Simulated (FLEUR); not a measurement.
Several settings converged on TiC (I4mm, 2 atoms in the cell)

```
TiC
1.0
    0.00000     2.15850     2.15850
    2.15850     0.00000     2.15850
    2.15850     2.15850     0.00000
Ti C
1 1
Cartesian
  0.00000   0.00000   0.05000
  2.15850   2.15850   2.15850
```

Base method: PBE, all-electron FLAPW (FLEUR), scalar-relativistic valence.

Base settings: Kmax = 4.5 1/bohr; GmaxXC = 18 1/bohr; xcFunctional = pbe; jspins = 1; l_soc = F; mode = hist; fermiSmearingEnergy = 0.00367493 Htr; mesh (inpgen div1-3) = 6 6 6; inpgen gamma flag = true; Gmax = 18 1/bohr.

Core times come from one kind of shared machine, to one figure; runs under 30 s give none.

**The k-point mesh at a smearing width of 0.02 eV**

In this ladder: fermiSmearingEnergy = 0.00073499 Htr. Moved along: kpt_gamma.

Only quantities that move along the ladder and can be compared are tabulated.

```tsv
kpt_div	free energy less the last step's (meV/atom)	largest difference of a force vector from the last step's (eV/Å)	core time / last (rough)
7 7 7	3.12	0.050	–
10 10 10	0.35	0.003	0.3
14 14 14	0.15	0.007	0.5
17 17 17	0.00	0.000	1
```

Coarsest kpt_div that holds the free energy within 2 meV/atom of the last step, with all finer ones: 10 10 10, at about 0.3 of the last step's time; the step before is off by 3.1 meV/atom.

Coarsest kpt_div that holds the forces within 0.02 eV/Å of the last step, with all finer ones: 10 10 10, at about 0.3 of the last step's time; the step before is off by 0.050 eV/Å.

**The mesh under tetrahedron occupations**

In this ladder: mode = tetra; fermiSmearingEnergy = 0.0001 Htr.

Only quantities that move along the ladder and can be compared are tabulated.

```csv
kpt_div,free energy less the last step's (meV/atom),largest difference of a force vector from the last step's (eV/Å),core time / last (rough)
6 6 6,17.41,0.217,0.2
8 8 8,6.95,0.099,0.3
13 13 13,1.21,0.015,1
16 16 16,0.00,0.000,1
```

Coarsest kpt_div that holds the free energy within 5 meV/atom of the last step, with all finer ones: 13 13 13; the step before is off by 6.9 meV/atom.

Coarsest kpt_div that holds the forces within 0.02 eV/Å: not settled: the last two steps still differ by 0.015 eV/Å, over half the tolerance, so the ladder does not show it.

On the base run: the starting cell has typed, rounded lattice constants, without a prior relaxation at this level. Its lattice was rescaled by up to half a per cent. One atom was moved a little off its site on purpose. Spin polarisation is off. Values depend on the basis (sphere radii, cutoffs, local orbitals), which need not be converged.

Left out of this page: 1 run of the series failed or unconverged.
